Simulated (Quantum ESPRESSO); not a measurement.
# Several settings converged on Ge (Imma, 2 atoms in the cell)

```xyz
2
Lattice="-2.5084 2.6641 1.4441 2.5084 -2.6641 1.4441 2.5084 2.6641 -1.4441" Properties=species:S:1:pos:R:3 pbc="T T T"
Ge     2.5084    -1.3321     1.3091
Ge     0.0000     3.9962     0.1850
```

Base method: PBE, PSlibrary PAW (PBE) pseudopotentials (plane waves; Quantum ESPRESSO).

Base settings: ecutwfc = 30 Ry; ecutrho = 180 Ry; occupations = smearing; smearing = fd; degauss = 0.0073499 Ry; potentials = {Ge: Ge.pbe-n-kjpaw_psl.1.0.0.UPF}; K_POINTS = automatic 11 11 11 0 0 0; conv_thr = 1e-11 Ry; mixing_beta = 0.4.

The count of work is k-points × plane waves × bands × iterations; it is no time. Core times come from one kind of shared machine, to one figure; runs under 30 s give none.

**The k-point mesh at a smearing width of 0.05 eV**

In this ladder: degauss = 0.0036749 Ry.

The second cell is the first with its lattice scaled by 0.98.

Only quantities that move along the ladder and can be compared are tabulated.

| K_POINTS | free energy less the last step's (meV/atom) | energy of the compressed cell less the first (meV/atom) | pressure (GPa) | largest difference of a force vector from the last step's (eV/Å) | count of work / last | core time / last (rough) |
|---|---|---|---|---|---|---|
| automatic 5 5 5 0 0 0 | 20.38 | 23.49 | 0.86 | 0.023 | 0.012 | – |
| automatic 6 6 6 0 0 0 | -3.56 | 22.59 | 0.74 | 0.021 | 0.021 | – |
| automatic 7 7 7 0 0 0 | -15.71 | 12.64 | -0.45 | 0.031 | 0.029 | – |
| automatic 8 8 8 0 0 0 | -2.14 | 16.58 | 0.00 | 0.020 | 0.049 | – |
| automatic 10 10 10 0 0 0 | 3.43 | 17.01 | 0.06 | 0.016 | 0.078 | – |
| automatic 14 14 14 0 0 0 | 0.32 | 16.49 | 0.01 | 0.000 | 0.19 | 0.3 |
| automatic 21 21 21 0 0 0 | 0.01 | 16.83 | 0.04 | 0.001 | 0.61 | 1 |
| automatic 25 25 25 0 0 0 | 0.00 | 16.87 | 0.04 | 0.000 | 1.0 | 1 |

Coarsest K_POINTS that holds the forces within 0.005 eV/Å of the last step, with all finer ones: automatic 14 14 14 0 0 0, at 0.19 of the last step's count of work and about 0.3 of the last step's time; the step before is off by 0.016 eV/Å.

Coarsest K_POINTS that holds the pressure within 0.2 GPa of the last step, with all finer ones: automatic 8 8 8 0 0 0, at 0.049 of the last step's count of work; the step before is off by 0.50 GPa.

Coarsest K_POINTS that holds the energy of the compressed cell less the first within 2 meV/atom of the last step, with all finer ones: automatic 8 8 8 0 0 0, at 0.049 of the last step's count of work; the step before is off by 4.2 meV/atom.

The energy difference between the two cells stays within 1 meV/atom of the last step's from automatic 8 8 8 0 0 0 on, the total only from automatic 14 14 14 0 0 0 on: much of the error is common to both cells and cancels.

**The width of Methfessel-Paxton smearing**

In this ladder: smearing = mp; K_POINTS = automatic 18 18 18 0 0 0.

Narrow widths need finer meshes than wide ones, so the last steps can hold mesh noise.

Only quantities that move along the ladder and can be compared are tabulated; pressure and forces are left out, as mesh noise rules them at narrow widths.

```tsv
degauss	free energy less the last step's (meV/atom)
0.073499 Ry	2.51
0.036749 Ry	0.29
0.02205 Ry	-0.08
0.0147 Ry	-0.10
0.0073499 Ry	-0.03
0.0036749 Ry	0.00
```

Widest degauss that holds the free energy within 0.5 meV/atom of the last step, with all finer ones: 0.036749 Ry; the step before is off by 2.5 meV/atom.

On the base run: the starting cell comes from a database of computed structures (which also holds hypothetical and non-ambient phases and stackings), without a prior relaxation at this level. Its lattice was rescaled by up to half a per cent. One atom was moved a little off its site on purpose.

Left out of this page: 2 runs of the series outside the window shown, repeating another row's setting, or not comparable.
